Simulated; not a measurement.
**MgSe: response to strain**

Take MgSe in the rock salt structure (space group Fm-3m, No. 225; a = 5.391 Å) as the base. Axes: x, y, z lie along the cube axes.

Strains are applied to the cell and any free atomic positions relax.

Method: LDA, no spin-orbit coupling.

Notes on the quantities. pressure: mean of the normal stresses, compression positive; energy relative to the base: free energy F.

| change | pressure | electron mass | shortest interatomic distance | energy relative to the base |
|---|---|---|---|---|
| base | 0.00 GPa | 0.49 mₑ along k, 0.23 mₑ across (at X) | 2.696 Å | 0 meV/atom |
| uniaxial strain ε_zz = −3.00 % | 2.39 GPa | 0.46 mₑ along k, 0.24 mₑ across (at X) | 2.615 Å | +8.4 meV/atom |
| uniaxial strain ε_zz = −1.50 % | 1.11 GPa | 0.47 mₑ along k, 0.24 mₑ across (at X) | 2.655 Å | +2.0 meV/atom |
| uniaxial strain ε_zz = −1.00 % | 0.73 GPa | 0.48 mₑ along k, 0.24 mₑ across (at X) | 2.669 Å | +0.9 meV/atom |
| uniaxial strain ε_zz = −0.50 % | 0.36 GPa | 0.48 mₑ along k, 0.23 mₑ across (at X) | 2.682 Å | +0.2 meV/atom |
| uniaxial strain ε_zz = +0.50 % | -0.34 GPa | 0.48 mₑ along k, 0.23 mₑ across (at X) | 2.696 Å | +0.2 meV/atom |
| uniaxial strain ε_zz = +1.00 % | -0.66 GPa | 0.48 mₑ along k, 0.23 mₑ across (at X) | 2.696 Å | +0.8 meV/atom |
| uniaxial strain ε_zz = +1.50 % | [?] | 0.48 mₑ along k, 0.23 mₑ across (at X) | 2.696 Å | [?] |
| uniaxial strain ε_zz = +2.00 % | -1.26 GPa | 0.47 mₑ along k, 0.23 mₑ across (at X) | 2.696 Å | +3.1 meV/atom |
| uniaxial strain ε_zz = +2.50 % | -1.54 GPa | 0.47 mₑ along k, 0.23 mₑ across (at X) | 2.696 Å | +4.7 meV/atom |

Question: Fill in the withheld entries from the trend.

Answer: 
- uniaxial strain ε_zz = +1.50 %, pressure: -0.97 GPa
- uniaxial strain ε_zz = +1.50 %, energy relative to the base: +1.8 meV/atom

The levels and masses belong to the bands next to the band gap. Effective masses come from finite differences of ±0.01 Å⁻¹. Along k means along the line from Γ to the band edge. No phonon test of stability was made.
